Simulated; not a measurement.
The reference is LaAlO₃ (space group R-3c, No. 167; a = 5.353 Å, c = 13.048 Å (hexagonal axes)). Axes: x lies along a and z along c of the hexagonal cell.

Calculations: DFT with PBEsol, PAW potentials and a 420 eV plane-wave cutoff, no spin-orbit coupling.

Strains are applied to the cell and any free atomic positions relax; under biaxial strain the out-of-plane vector relaxes too.

One change was made to it. Results:

| quantity | base | after |
|---|---|---|
| pressure (mean of the normal stresses, compression positive) | 0.00 GPa | 4.88 GPa |
| energy relative to the base (free energy F) | 0 meV/atom | +12 meV/atom |

Name the change that was made.
A. strain tensor (xx, yy, zz, yz, xz, xy) = (−2.56, +0.03, +0.38, −1.06, +0.57, +1.22) %
B. biaxial strain −0.81 %, plane normal [001], relaxed out of plane
C. isotropic strain +1.09 %
D. biaxial strain −4.59 %, plane normal [001], relaxed out of plane

A, strain tensor (xx, yy, zz, yz, xz, xy) = (−2.56, +0.03, +0.38, −1.06, +0.57, +1.22) %. For comparison, the energy relative to the base in the other runs: biaxial strain −4.59 %, plane normal [001], relaxed out of plane gives +68 meV/atom; isotropic strain +1.09 % gives +6.8 meV/atom; biaxial strain −0.81 %, plane normal [001], relaxed out of plane gives +2.0 meV/atom.

Whether these cells are dynamically stable was not tested.
